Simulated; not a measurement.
**C: point defects**

Take an 8-atom supercell of C in the graphite type structure (space group P6_3/mmc, No. 194; a = 2.455 Å, c = 6.670 Å; layered, stacked along the Cartesian z axis) at its relaxed geometry as the base.

One neutral defect a cell, atoms relaxed at fixed cell. The displacements come mostly from whole layers sliding over each other, not from distortion around the defect. For the substitution and the vacancy they are counted from the intact layer (the full slide), for the interstitials from midway between the two layers (half the slide), so the two groups don't compare directly.

Computed with r2SCAN+rVV10 (PAW; 500 eV plane waves; scalar-relativistic without spin-orbit coupling), earlier PAW set.

| change | largest displacement of a host atom from its site in the perfect cell | pressure |
|---|---|---|
| perfect supercell | – | 0.0 GPa |
| As on a C site, symmetric start | 2.87 Å | 81.7 GPa |
| C vacancy | [?] | [?] |
| Li interstitial (started 1.86 Å from the nearest host atom) | 0.72 Å | 8.9 GPa |
| H interstitial (started 1.80 Å from the nearest host atom), symmetric start | 0.40 Å | 6.6 GPa |
| Li interstitial (started 1.80 Å from the nearest host atom) | 0.72 Å | 8.9 GPa |

Task: Some entries are withheld; estimate them.

Result: 
- C vacancy, largest displacement of a host atom from its site in the perfect cell: 1.58 Å
- C vacancy, pressure: -3.1 GPa

In so small a cell the defect repeats every few ångströms: this is an ordered compound, not a dilute defect. The mesh was chosen for an insulator and is coarse for the gapless case. Defects with a symmetric start kept the site's symmetry and may sit on a saddle; the others started slightly shaken. The final runs are not spin-polarised.
